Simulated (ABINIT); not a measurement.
**Several settings converged on the (110) slab of CsCl (cut from a parent of space group no. 221; 4 atoms in the cell)**

```xyz
4
Lattice="4.1406 0.0000 0.0000 0.0000 5.8557 0.0000 0.0000 0.0000 16.9278" Properties=species:S:1:pos:R:3 pbc="T T T"
Cs     0.0000     1.4639     7.0000
Cl     2.0703     4.3918     7.0000
Cs     0.0000     4.3918     9.9278
Cl     2.0703     1.4639     9.9278
```

Base method: PBE, norm-conserving pseudopotentials (PseudoDojo nc-sr-05 PBE standard) (plane waves; ABINIT 10.0.3).

Base settings: pseudos = [Cs.upf, Cl.upf]; ecut = 58 Ry; occopt = 3; tsmear = 0.00073499 Ha; ngkpt = 3 2 1; nshiftk = 1; shiftk = 0 0 0; potentials = PseudoDojo nc-sr-05 PBE standard; nband = 22; kptopt = 1.

The count of work is k-points × plane waves × bands × iterations; it is no time. Core times come from one kind of shared machine, to one figure; runs under 30 s give none.

**The vacuum**

The mesh stays at the base's, so the ladder's end is converged at best in this setting alone.

Only quantities that move along the ladder and can be compared are tabulated; the gap is left out on so coarse a mesh.

```tsv
vacuum between outermost atoms (Å)	free energy less the last step's (meV/atom)	largest difference of a force vector from the last step's (eV/Å)	count of work / last	core time / last (rough)
3.0	-138.14	0.090	0.085	–
5.0	-18.67	0.049	0.15	0.1
14.0	0.00	0.000	0.43	0.5
30.0	0.00	0.000	1.0	1
```

Smallest vacuum between outermost atoms (Å) that holds the free energy within 2 meV/atom of the last step, with all finer ones: 14.0, at 0.43 of the last step's count of work; the step before is off by 19 meV/atom.

Smallest vacuum between outermost atoms (Å) that holds the forces within 0.005 eV/Å of the last step, with all finer ones: 14.0, at 0.43 of the last step's count of work; the step before is off by 0.049 eV/Å.

**The k-point mesh**

Only quantities that move along the ladder and can be compared are tabulated.

| ngkpt | free energy less the last step's (meV/atom) | largest difference of a force vector from the last step's (eV/Å) | count of work / last | core time / last (rough) |
|---|---|---|---|---|
| 2 1 1 | -16.22 | 0.042 | 0.053 | 0.09 |
| 3 2 1 | 2.53 | 0.002 | 0.21 | 0.2 |
| 3 3 1 | 1.15 | 0.001 | 0.25 | 0.2 |
| 7 5 1 | 0.00 | 0.000 | 1.0 | 1 |

Coarsest ngkpt that holds the forces within 0.02 eV/Å of the last step, with all finer ones: 3 2 1, at 0.21 of the last step's count of work and about 0.2 of the last step's time; the step before is off by 0.042 eV/Å.

State of the free energy at the end of the ladder: still drifting one way, by 2.5 meV/atom over the last two steps, so the last step is no safe reference.

**The plane-wave cutoff**

The mesh stays at the base's, so the ladder's end is converged at best in this setting alone.

Only quantities that move along the ladder and can be compared are tabulated; the gap is left out on so coarse a mesh.

| ecut | free energy less the last step's (meV/atom) | count of work / last | core time / last (rough) |
|---|---|---|---|
| 28 Ry | 169.92 | 0.14 | 0.2 |
| 40 Ry | 15.29 | 0.19 | 0.1 |
| 58 Ry | 0.34 | 0.27 | 0.3 |
| 116 Ry | 0.00 | 1.0 | 1 |

Coarsest ecut that holds the free energy within 2 meV/atom of the last step, with all finer ones: 58 Ry, at 0.27 of the last step's count of work and about 0.3 of the last step's time; the step before is off by 15 meV/atom.

On the base run: the starting cell has typed, rounded lattice constants, without a prior relaxation at this level. The slab is cut from that crystal, and its faces are unrelaxed. Its lattice was rescaled by up to half a per cent. Spin polarisation is off, though cut faces can carry moments; a gap of a slab can lie between surface states.
